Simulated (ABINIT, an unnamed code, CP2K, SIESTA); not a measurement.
# BeBiO3 (Pm-3m, 5 atoms in the cell) computed with different codes at matched settings

Self-consistent single point.

```
CELL_PARAMETERS angstrom
      3.67380     0.00000     0.00000
      0.00000     3.67380     0.00000
      0.00000     0.00000     3.67380
ATOMIC_POSITIONS crystal
  Be 0.50000 0.50000 0.50000
  Bi 0.00000 0.00000 0.00000
  O  0.50000 0.50000 0.00000
  O  0.00000 0.50000 0.50000
  O  0.50000 0.00000 0.50000
```

Shared settings, as the unnamed code writes them: kpoints.mp_grid.grid = 6 6 6; scf.occupations.method = gaussian; scf.occupations.width = 0.05 eV. Potentials and cutoffs stand in the table.

```json
[
 {"code": "ABINIT", "model": "LDA (PW92), norm-conserving pseudopotentials (PseudoDojo nc-sr-04 LDA standard)", "pressure (GPa)": "-11.33", "cutoff": "44 Ha"},
 {"code": "unnamed code", "model": "LDA (PW92), PAW files made with PBE", "pressure (GPa)": "-11.49", "cutoff": "420 eV"},
 {"code": "SIESTA", "model": "LDA PW92, numerical atomic orbitals DZP, PseudoDojo LDA standard norm-conserving potentials (rewritten from UPF to PSML)", "pressure (GPa)": "-12.45", "cutoff": "grid 400 Ry"},
 {"code": "CP2K", "model": "LDA (Pade form), GPW, DZVP-MOLOPT-PBE-GTH basis, GTH-PBE potentials (POTENTIAL_UZH)", "pressure (GPa)": "-2.49", "cutoff": "grid 650 Ry"}
]
```

On the unnamed code's run: spin-orbit coupling is off.

The spread over the programs that give each value: pressure within 9.96 GPa.

SIESTA and CP2K use small atom-centred bases, whose incompleteness enters pressures, forces and empty levels differently from a plane-wave cutoff. CP2K's Bi potential also keeps the 5d electrons in the core (5 valence electrons), while the other three codes treat them as valence, so its difference can't be put down to the basis alone. The unnamed code's pressure is given at a fixed set of plane waves, as the other plane-wave codes print theirs; with its correction for the finite basis it is -10.85 GPa (the shift of 0.63 GPa shows how far the cutoff is from converged). In the pressure, SIESTA (by 1.05) and CP2K (by 8.91) lie more than 1 GPa from the median of the plane-wave programs.

The starting cell comes from a database of computed structures (which also holds hypothetical and non-ambient phases and stackings), without a prior relaxation at this level.

Left out of this page: GPAW, Elk and FLEUR (not drawn, or without a comparable value).

Keys are those of the unnamed code.
